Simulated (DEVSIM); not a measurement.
Device: In0.49Ga0.51P p-n junction from an implanted or diffused profile, at 300 K.

```tsv
layer (left to right)	material	thickness (μm)	Nd (cm⁻³)	τn (s)	τp (s)
1	In0.49Ga0.51P	18.0	7.4e16	7.2e-9	7.2e-9
```

Added acceptor profile: 2.8e18 cm⁻³ × exp(−(x − 0.02 μm)²/(2·(0.22 μm)²)). Left contact: ohmic. Right contact: ohmic. Voltage is applied to the left contact. Recombination: SRH at mid-gap, radiative. Mobility is μmin + (μ − μmin)/(1 + (N/Nref)^α).

The device is made up for the run: typed textbook-type constants, with dimensions and the other settings drawn at random. Values at 300 K.

```tsv
parameter	In0.49Ga0.51P
gap (eV)	1.89
affinity (eV)	4
permittivity	11.8
Nc (cm⁻³)	9e17
Nv (cm⁻³)	1.3e19
μn (cm²/Vs)	1500
μp (cm²/Vs)	80
μn,min	400
μp,min	15
Nref,n	2e16
Nref,p	1.5e17
αn	0.7
αp	0.8
B (cm³/s)	1e-10
```

Simulated with DEVSIM: 1D drift-diffusion, Boltzmann statistics, complete ionisation; no tunnelling, impact ionisation, image-force lowering or self-heating.

Task: Give the small-signal capacitance in reverse bias (quasi-static).

Result: 
| V (V) | C (nF/cm²) |
|---|---|
| -0.2 | 39.7 |
| -0.5 | 37.5 |
| -1 | 34.6 |
| -1.5 | 32.4 |
| -2 | 30.6 |
| -3 | 27.9 |
| -4 | 25.8 |
| -5 | 24.2 |
| -6.5 | 22.3 |
| -8 | 20.8 |
| -10 | 19.2 |
